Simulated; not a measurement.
Data:

```xyz
2
Lattice="4.6669 0.0000 0.0000 0.0000 6.6000 0.0000 0.0000 0.0000 15.0000" Properties=species:S:1:pos:R:3 pbc="T T T"
Cs     0.0000     1.6500     7.5000
I      2.3335     4.9500     7.5000
```

No spin polarisation.

Level of theory: PBE, PAW, 420 eV (scalar-relativistic without spin-orbit coupling). Settings: 7×5×1 k-points, 0.05 eV Fermi–Dirac smearing. The cell is a slab with vacuum along z.

**Question.** Estimate the gap character.

**Answer.** Direct at Γ.

**Question.** Estimate the band gap.

**Answer.** 2.70 eV.

With I present, leaving out spin-orbit coupling can change the band edges. Stability against distortions was not tested. The cell was made from CsI in the CsCl type structure (space group Pm-3m, No. 221) by this change: a free-standing slab of 1 layer (2 atoms, 2 a layer) is cut normal to [110], with 15 Å of vacuum and the in-plane cell held at bulk; forces were under the threshold from the start, so the atoms kept their bulk positions.
